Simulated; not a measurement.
Start from Sn in the diamond structure (space group Fd-3m, No. 227; relaxed with 0.1 eV smearing).

```
Sn
1.0
    0.00000     3.32808     3.32808
    3.32808     0.00000     3.32808
    3.32808     3.32808     0.00000
Sn
2
Direct
  0.00000   0.00000   0.00000
  0.25000   0.25000   0.25000
```

Cartesian axes are those of the cell as printed.

Level of theory: plane-wave PAW DFT at the PBE level (unnamed code 420 eV), no spin-orbit coupling.

Strains are applied to the cell and any free atomic positions relax.

One change was made to it. Results:

| quantity | base | after |
|---|---|---|
| energy relative to the base (free energy F) | 0 meV/atom | +2.4 meV/atom |
| shortest interatomic distance | 2.882 Å | 2.873 Å |

Question: What was done to the base?
A) tensor shear ε_xy = +0.86 %
B) tensor shear ε_xy = +0.29 %
C) tensor shear ε_xy = +2.00 %
D) tensor shear ε_xy = +0.57 %
E) tensor shear ε_xy = +1.43 %

Answer: E, tensor shear ε_xy = +1.43 %. For comparison, the energy relative to the base in the other runs: tensor shear ε_xy = +2.00 % gives +4.6 meV/atom; tensor shear ε_xy = +0.29 % gives +0.1 meV/atom; tensor shear ε_xy = +0.57 % gives +0.4 meV/atom; tensor shear ε_xy = +0.86 % gives +0.9 meV/atom.

Stability against distortions was not tested.
